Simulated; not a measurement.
Start of a relaxation of (InAs)7/(CdS)7 zinc blende (110) superlattice on InAs (CdS held in this type, which need not be the stable form) (the substrate's cell is 0.2 % off cubic on its mesh, so the two in-plane strains differ):

```
CELL_PARAMETERS angstrom
      4.37775     0.00000     0.00000
      0.00000     6.17891     0.00000
      0.00000     0.00000    29.59222
ATOMIC_POSITIONS crystal
  In 0.00000 0.00000 0.00000
  As 0.50000 0.25000 0.00000
  In 0.50000 0.50000 0.07397
  As 0.00000 0.75000 0.07397
  In 0.00000 0.00000 0.14794
  As 0.50000 0.25000 0.14794
  In 0.50000 0.50000 0.22190
  As 0.00000 0.75000 0.22190
  In 0.00000 0.00000 0.29587
  As 0.50000 0.25000 0.29587
  In 0.50000 0.50000 0.36984
  As 0.00000 0.75000 0.36984
  In 0.00000 0.00000 0.44381
  As 0.50000 0.25000 0.44381
  Cd 0.50000 0.50000 0.51524
  S  0.00000 0.75000 0.51524
  Cd 0.00000 0.00000 0.58412
  S  0.50000 0.25000 0.58412
  Cd 0.50000 0.50000 0.65301
  S  0.00000 0.75000 0.65301
  Cd 0.00000 0.00000 0.72190
  S  0.50000 0.25000 0.72190
  Cd 0.50000 0.50000 0.79079
  S  0.00000 0.75000 0.79079
  Cd 0.00000 0.00000 0.85968
  S  0.50000 0.25000 0.85968
  Cd 0.50000 0.50000 0.92857
  S  0.00000 0.75000 0.92857
```

The numbers are results of PBE (plane waves to 420 eV, PAW), not measurements. Scalar-relativistic, without spin–orbit coupling. Its k-point mesh 7×5×1, Fermi–Dirac width 0.01 eV.

Held fixed: cell quantities a, b, angles; free forces relaxed under 0.02 eV/Å.

### Question
What does it relax into, and how much energy is released?

### Answer
The energy falls by 0.117 eV, and the end has space group Pmm2, which the start had and the run cannot lower.

```
CELL_PARAMETERS angstrom
      4.37775     0.00000     0.00000
      0.00000     6.17891     0.00000
      0.00000     0.00000    29.48968
ATOMIC_POSITIONS crystal
  In 0.00000 0.99295 0.00080
  As 0.50000 0.23979 0.99813
  In 0.50000 0.47727 0.07334
  As 0.00000 0.72966 0.07297
  In 0.00000 0.97958 0.14732
  As 0.50000 0.23071 0.14784
  In 0.50000 0.48030 0.22190
  As 0.00000 0.73118 0.22190
  In 0.00000 0.97958 0.29649
  As 0.50000 0.23071 0.29596
  In 0.50000 0.47727 0.37047
  As 0.00000 0.72966 0.37084
  In 0.00000 0.99295 0.44301
  As 0.50000 0.23979 0.44568
  Cd 0.50000 0.51487 0.51497
  S  0.00000 0.75899 0.51609
  Cd 0.00000 0.02774 0.58481
  S  0.50000 0.26151 0.58543
  Cd 0.50000 0.52572 0.65364
  S  0.00000 0.76234 0.65301
  Cd 0.00000 0.02481 0.72190
  S  0.50000 0.26142 0.72190
  Cd 0.50000 0.52572 0.79017
  S  0.00000 0.76234 0.79079
  Cd 0.00000 0.02774 0.85900
  S  0.50000 0.26151 0.85838
  Cd 0.50000 0.51487 0.92884
  S  0.00000 0.75899 0.92772
```
